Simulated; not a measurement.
We consider spinel CdAl2O4, described by LDA (plane waves, PAW).

Numerical settings: plane-wave cutoff 520 eV, 8×8×8 k mesh, Fermi–Dirac smearing 0.01 eV, scalar-relativistic PAW data made under PBE.

The direct gap at Γ against volume; x = 100 ln(V/10.192 Å³). One gap is withheld.

| V (Å³/atom) | x | gap (eV) |
|---|---|---|
| 9.784 | -4.09 | 3.128 |
| 9.988 | -2.02 | 3.021 |
| 10.192 | 0.00 | 2.916 |
| 10.395 | 1.97 | 2.812 |
| 10.599 | 3.92 | ? |

Q: Fit a straight line to the rows shown, give the volume deformation potential and predict the withheld gap.

A: Means of the 4 rows: x̄ = -1.035, ȳ = 2.9692 eV. Σ(x − x̄)(y − ȳ) = -1.0636 and Σ(x − x̄)² = 20.404, so the slope is -0.0521 eV per unit of x, and dE_g/d ln V = -5.2 eV. At x = 3.92: 2.9692 + (-0.0521) × (3.92 − (-1.035)) = 2.711 eV. The run gives 2.710 eV, 0.001 eV below the line.

Spin–orbit coupling is not included.
